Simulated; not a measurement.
Substrate model: C(111) 1x1 surface, 12 top atoms, 3 bilayers, bottom bilayer H-capped and fixed, every top atom capped by H; cell 7.5 x 8.7 Å; two neighbouring H replaced by NH2; about 5 Å thick over the host's atoms, 36 atoms held. Level of theory: PBE-D3(BJ) (plane waves to 420 eV, PAW). k mesh 2 x 1 x 1. The slab states were run without spin polarisation. Slab thickness, cell and mesh are as stated and are not converged limits. Energies are static: no zero-point or thermal part. Each state was relaxed from one prepared geometry.

End state of this step: the surface fragment of B2H6 exchanges a second ligand with a neighbouring N-H group. Atoms near the product:

```
atom    x (Å)   y (Å)   z (Å)
-----  ------  ------  ------
H(14)   7.518  -0.046   7.814
H(46)   3.810   2.156   7.806
C(63)   6.286   2.175   6.705
H(76)   5.029  -0.003   7.813
H(77)   6.273   2.184   7.810
H(92)   5.057   4.342   7.812
N(97)   8.841   2.197   8.215
H(98)   5.650   1.717  10.180
H(99)   8.321   1.470   8.691
B(a0)   9.422   3.269   8.945
B(a1)   9.369   3.296  10.760
H(a2)   8.513   3.789   9.983
H(a3)  10.267   2.787  10.040
H(a5)   6.240   1.929  10.594
H(a6)   9.876   4.213  11.343
H(a7)   8.835   2.387  11.333
```

Task: What energy does it take to move H2 into the gas, one a cell, with the surface relaxed behind it, and what are its closest contacts before it leaves?

Result: 0.08 eV. Its closest contacts to the rest of the cell: H(98)...H(77) 2.49 Å, H(a5)...H(a7) 2.74 Å, H(a5)...H(77) 2.80 Å.
